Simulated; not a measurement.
## ZrB2, response to strain

Take ZrB$_{2}$ (space group P6/mmm, No. 191; a = 3.171 Å, c = 3.542 Å; relaxed with 0.1 eV smearing) as the base. Axes: x lies along a and z along c of the hexagonal cell.

Strains are applied to the cell and any free atomic positions relax; under biaxial strain the out-of-plane vector relaxes too.

Method: PBE, PAW, cutoff 420 eV, no spin-orbit coupling.

Candidates:
(a) biaxial strain +1.00 %, plane normal [001], relaxed out of plane
(b) biaxial strain +0.50 %, plane normal [001], relaxed out of plane
(c) biaxial strain +3.00 %, plane normal [001], relaxed out of plane
(d) biaxial strain +1.50 %, plane normal [001], relaxed out of plane

### Question
Order them by out-of-plane strain, highest first.

### Answer
(b) biaxial strain +0.50 %, plane normal [001], relaxed out of plane (-0.28 %), (a) biaxial strain +1.00 %, plane normal [001], relaxed out of plane (-0.55 %), (d) biaxial strain +1.50 %, plane normal [001], relaxed out of plane (-0.82 %), (c) biaxial strain +3.00 %, plane normal [001], relaxed out of plane (-1.63 %)

Whether these cells are dynamically stable was not tested. All final runs are without spin polarisation.
